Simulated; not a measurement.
Here is the system:

```
CSi
1.0
    0.00000     2.21217     2.06362
    2.21217     0.00000     2.06362
    2.21217     2.21217     0.00000
Si C
1 1
Direct
  0.00000   0.00000   0.00000
  0.25000   0.25000   0.25000
```

Computed with PBE with spin-orbit coupling, rigid bands (plane waves, PAW). Condition of this run: uniaxial stress along [001] of 15 GPa (compression positive) (the target of the relaxation). Cell: cell and atoms relaxed with PBEsol, then loaded as said.

Predict the hole conductivity mass (n e² τ/σ) at 300 K, by direction if it differs.

0.67 (x), 0.67 (y), 0.54 (z) mₑ.

What conductivity effective mass do dilute electrons have at 300 K?

0.25 (x), 0.25 (y), 0.59 (z) mₑ.

And the band gap?

0.65 eV at this level; semilocal functionals usually fall short of the measured gap.

Rigid bands, one relaxation time for all states, no polarons. Geometry: cell and atoms relaxed with PBEsol.
